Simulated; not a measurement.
A self-consistent single point of MnF2 (Cmm2, 6 atoms in the cell) with the unnamed code.

Method of the run: LDA (PW92), default PAW files made with PBE (plane waves; the unnamed code).

The change in words: lattice scaled by 0.98; kpoints.mp_grid.grid: 4 4 7 → 6 6 9. Reference geometry:
```
MnF2
1.0
    4.84565     0.00000     0.00000
    0.00000     4.84565     0.00000
    0.00000     0.00000     3.29345
Mn F
2 4
Direct
  0.00000   0.00000   0.01518
  0.50000   0.50000   0.50000
  0.30500   0.30500   0.00000
  0.80500   0.19500   0.50000
  0.19500   0.80500   0.50000
  0.69500   0.69500   0.00000
```
Moments meant for the start (each program seeds them in its own way; μB, in the order of the atoms Mn Mn F F F F): 5.0 -5.0 0.0 0.0 0.0 0.0.

Reference input (self-consistent single point, DFT, LDA (PW92), plane waves, default PAW files made with PBE): basis.ecutwfc = 30.9 Ry; kpoints.mp_grid.grid = 4 4 7; hamiltonian.xc = lda; hamiltonian.pseudopotentials = {kind: paw} (the program's default PAW files); magnetization.spin_polarized = true; scf.occupations.method = fermi_dirac; scf.occupations.width = 0.0015 Ry. This run's input differs from it in these lines:

Unnamed-code input:
```diff
@@ -3,5 +3,5 @@
   lattice:
-    - [4.84565000, 0.00000000, 0.00000000]
-    - [0.00000000, 4.84565000, 0.00000000]
-    - [0.00000000, 0.00000000, 3.29345000]
+    - [4.74873700, 0.00000000, 0.00000000]
+    - [0.00000000, 4.74873700, 0.00000000]
+    - [0.00000000, 0.00000000, 3.22758100]
   atoms:
@@ -17,3 +17,3 @@
   mp_grid:
-    grid: [4, 4, 7]
+    grid: [6, 6, 9]
 hamiltonian:
```

Output (repeated stretches shortened):

```
SCF iter   1: F=—  HF=-10870.189268 eV  |F-HF|=—  |Δ(HF+E_count)|=         —  Δρ=1.84e-1 (↑1.84e-1 ↓1.84e-1)  dr2=8.47e1  dr2_m=1.06e0  M=0.008 μB ∫|m|=7.600 μB  β_m=0.30  ethr=3.10e-3  ⟨swp⟩=5.6  Hψ=19998  notcnv=0  defer=2
Mixer restart at iter 1: flushing history
all-band conjugate gradients solve this SCF's bands
preconditioner: auto → Kerker (q_TF=auto, 2.627 Å⁻¹)
   [... lines left out ...]
SCF iter  11: F=—  HF=-10859.003365 eV  |F-HF|=—  |Δ(HF+E_count)|=   4.90e-8  Δρ=1.26e-5 (↑1.19e-5 ↓1.26e-5)  dr2=2.40e-7  dr2_m=9.68e-10  M=0.000 μB ∫|m|=9.430 μB  β_m=0.77  ethr=4.64e-10  ⟨swp⟩=2.0  Hψ=8462  notcnv=0  defer=710
SCF iter  12: F=-10859.003364 eV  HF=-10859.003364 eV  |F-HF|=1.69e-8  |Δ(HF+E_count)|=   5.09e-8  Δρ=4.28e-6 (↑4.28e-6 ↓4.13e-6)  dr2=2.82e-8  dr2_m=1.16e-9  M=0.000 μB ∫|m|=9.430 μB  ethr=1.72e-10  ⟨swp⟩=8.0  Hψ=25994  notcnv=0
SCF 1 converged in 12 iterations: F = -10859.003364 eV  dr2 = 2.82e-8
Magnetization: 0.0000 μB (29.0000 up, 29.0000 down)
Absolute magnetization: 9.4326 μB (∫|ρ↑−ρ↓|, with the PAW one-centre terms)
Spin contamination: 4.8544 ħ² per cell (⟨S²⟩ above its minimum at these occupations)
Per-site moments (μB) at R_I (Å): [(4.013447297289314, 0.841695259498206), (-4.02273074165955, 0.8449225629118694), (-0.03610473426566212, 0.8451643043788634), (0.0364184184007449, 0.841695259498206), (0.036418418400745035, 0.841695259498206), [...]
Free energy (F): -10859.003364 eV
Internal energy: -10859.003364 eV  (E = F + TS)
E sigma→0 (E₀):  -10859.003364 eV
Fermi energy:    8.616895 eV
--- Forces (eV/Å), atoms counted from 1 ---
  atom   1  Mn     0.00000000     0.00000000    -0.35889316
  atom   2  Mn     0.00000000     0.00000000     0.01404017
   [... lines left out ...]
  atom   6  F      0.09919467     0.09919467    -0.00228890
--- Stress (GPa, compression-positive) ---
        0.503179      -0.086137      -0.000000
       -0.086137       0.503179      -0.000000
       -0.000000       0.000000       0.737771
  P = ⅓ Tr σ = 0.5814 GPa (5.814 kbar)
  The stress holds the Pulay correction. Without it, at fixed plane waves, as pw.x and ABINIT print it: P = -0.3354 GPa
```

The run converged in 12 iterations. Against the reference run the free energy goes down by 12.3 meV/atom, the pressure goes from -5.48 to 0.58 GPa, the largest force goes from 0.257 to 0.359 eV/Å and the gap on the mesh goes from 1.752 to 1.643 eV.

The starting cell has typed, rounded lattice constants, without a prior relaxation at this level. Its lattice was rescaled by up to half a per cent. One atom was moved a little off its site on purpose. For this run, on top of that: lattice scaled by 0.98. The magnetic order is the one reached from the typed start; others were not searched systematically. The unnamed code's pressure includes its estimate of the finite-basis (Pulay) stress. Without the estimate this run gives -0.34 GPa.

Cost on one core of a shared machine: roughly 50 s.
